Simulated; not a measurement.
Phonon-limited electron mobility of C (Fd-3m) in cm²/(V·s), PBEsol with spin-orbit coupling, finite-displacement electron-phonon coupling, linearised Boltzmann equation. Condition of this run: spin-orbit coupling switched on. Geometry: relaxed with this functional, without spin-orbit coupling.

| Condition | μ |
|---|---|
| 250 K | [?] |
| 300 K | 1650 |
| 350 K | 1190 |
| 400 K | [?] |
| 500 K | 505 |
| 600 K | 316 |

Question: Complete the blanks.

Answer: 
- 250 K, μ: 2300
- 400 K, μ: 877

Question: What exponent p of μ ∝ T^−p fits 250 to 400 K (along x)?

Answer: p ≈ 2.1; acoustic deformation-potential scattering alone gives 1.5.

Scattering by harmonic phonons alone: no impurities, screening or carrier-carrier scattering, bands fixed at 0 K. From a coarser fine mesh the values given move by up to 6 %. The mesh was bound by memory.
